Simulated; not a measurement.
```yaml
crystal:
  lattice:
    - [3.12160, 0.00000, 0.00000]
    - [-1.56080, 2.70338, 0.00000]
    - [0.00000, 0.00000, 11.64193]
  atoms:
    - { symbol: Mo, position: [0.00000, 0.00000, 0.25000] }
    - { symbol: Mo, position: [0.00000, 0.00000, 0.75000] }
    - { symbol: S, position: [0.33333, 0.66667, 0.38368] }
    - { symbol: S, position: [0.66667, 0.33333, 0.61632] }
    - { symbol: S, position: [0.66667, 0.33333, 0.88368] }
    - { symbol: S, position: [0.33333, 0.66667, 0.11632] }
```

Computed with r2SCAN, rigid bands (plane waves, PAW, scalar-relativistic). Condition of this run: functional r2SCAN on the same cell. How the cell was made: cell and atoms relaxed with PBEsol+d3bj.

### Question
What conductivity effective mass do dilute electrons have at 300 K?

### Answer
0.76 (x), 0.76 (y), 0.43 (z) mₑ.

### Question
And the band gap?

### Answer
0.68 eV at this level; semilocal functionals usually fall short of the measured gap.

Rigid bands, one relaxation time for all states, no polarons. Spin-orbit coupling is left out. Geometry: cell and atoms relaxed with PBEsol+D3(BJ); r2SCAN finds this cell compressed, at a pressure of about 8.7 GPa, which affects the gap too. The layers are stacked with Mo above Mo, unlike in natural 2H molybdenite, where Mo sits above S.
